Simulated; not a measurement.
The reference is ZnInGaO4 (space group R3m, No. 160; a = 3.3148 Å, c = 25.7511 Å (hexagonal axes)). It is an ordered model with Ga and Zn in separate layers; in the real crystal they share one site at random.

Modification: cell and atoms relaxed at a pressure of 7 GPa.

Levels (PAW): PBEsol (420 eV, no spin-orbit coupling); HSE06 (420 eV, no spin-orbit coupling).

The geometry is relaxed with PBEsol.

- PBEsol lowest conduction level above the VBM at special points = Γ 1.32 eV; T 2.72 eV; L 5.31 eV

### Question
How does going to HSE06 change the lowest conduction level above the VBM at special points?

### Answer
The lowest conduction level above the VBM at special points goes from Γ 1.32 eV; T 2.72 eV; L 5.31 eV to Γ 3.17 eV; T 4.48 eV; L 7.34 eV.

Single points use the geometry relaxed with PBEsol. The levels and masses belong to the bands next to the band gap. Load acts through the strain it causes; cell and atoms are relaxed under it. No phonon test of stability was made. No other phases were tried under pressure.
